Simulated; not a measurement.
Given:

```
MgSe
1.0
    3.91425     0.00000     0.00000
    0.00000     3.91425     0.00000
    1.95712    -1.95712     2.74628
Mg Se
1 1
Direct
  0.00000   0.00000   0.00000
  0.50000   0.50000   0.00000
```

No spin polarisation.

Computed with PBE (PAW; 420 eV plane waves; no spin-orbit coupling). Γ-centred 10×10×10 mesh, Fermi–Dirac width 0.05 eV.

Task: Predict the band gap and electron mass.

Result: 
```json
{
 "band_gap": "1.73 eV",
 "electron_mass": "0.47 mₑ along k, 0.24 mₑ across (at X)"
}
```

The cells carry an imposed strain or load. Masses are band curvatures over ±0.01 Å⁻¹ around the edge. Along k means along the line from Γ to the band edge. Whether these cells are dynamically stable was not tested. The cell was made from MgSe in the rock salt structure (space group Fm-3m, No. 225) by this change: biaxial strain +0.50 %, plane normal [001], relaxed out of plane.
